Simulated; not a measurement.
Zinc-blende ZnO (metastable phase), treated with PBE-D4 (PAW).

Numerical settings: plane-wave cutoff 520 eV, 12×12×12 k mesh, Fermi–Dirac smearing 0.01 eV, scalar-relativistic PAW data made under PBE.

The volume scan:

| V (Å³/atom) | E − E_lowest (meV/atom) | P (GPa) |
|---|---|---|
| 11.286 | 20.62 | 9.70 |
| 11.526 | 8.82 | 6.11 |
| 11.766 | 2.13 | 2.89 |
| 12.007 | 0.00 | 0.00 |
| 12.247 | 1.97 | -2.59 |
| 12.487 | 7.63 | -4.91 |
| 12.727 | 16.58 | -6.99 |

Q: What bulk modulus B0 and pressure derivative B′ does a third-order Birch–Murnaghan fit give?

A: V0 = 12.007 Å³/atom, B0 = 137 GPa, B′ = 4.4 (fit to the energies at full precision).

Note: the relaxation could not lower the start's symmetry, so the cell can be a saddle point above a distorted one.

The result took very roughly 40 core-seconds.

The program is a quantum-chemistry and plane-wave code.
